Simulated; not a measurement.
# SnSe2, response to strain

Take SnSe2 in the CdI2 type structure (space group P-3m1, No. 164; a = 3.840 Å, c = 6.006 Å; layered, stacked along the Cartesian z axis) as the base. Axes: x lies along a and z along c of the hexagonal cell.

Strains are applied to the cell and any free atomic positions relax; under biaxial strain the out-of-plane vector relaxes too; under stress the whole cell relaxes.

Levels (PAW): PBE-D3(BJ) (420 eV, scalar-relativistic without spin-orbit coupling); r2SCAN+rVV10 (500 eV, without spin-orbit coupling).

The base cell above is that of PBE-D3(BJ); each level relaxes its own structures.

| case | band gap, PBE-D3(BJ) | band gap, r2SCAN+rVV10 |
|---|---|---|
| biaxial strain −0.83 %, plane normal [001], relaxed out of plane | 0.44 eV | ___ |
| isotropic strain +5.32 % | 0.27 eV | 0.80 eV |
| uniaxial strain ε_zz = +0.94 % | 0.42 eV | ___ |
| tensor shear ε_yz = +1.84 % | 0.32 eV | 0.91 eV |
| uniaxial stress, 0.5 GPa tension along z | 0.51 eV | 0.97 eV |

Task: What belongs in the blanks?

Result: 
- biaxial strain −0.83 %, plane normal [001], relaxed out of plane, band gap, r2SCAN+rVV10: 0.93 eV
- uniaxial strain ε_zz = +0.94 %, band gap, r2SCAN+rVV10: 0.98 eV

PBE-D3(BJ) lies below r2SCAN+rVV10 in every row, by 0.46 eV to 0.59 eV. The gaps are read from the band path and a 10×10×6 k-mesh, which can miss the exact band edges, so the order of cases whose gaps lie within a few hundredths of an eV is not settled.

Beyond what the load breaks, stability against distortions was not tested. A zero or small gap of SnSe2 under isotropic strain +5.32 % can be the functional's error rather than a property of the material.
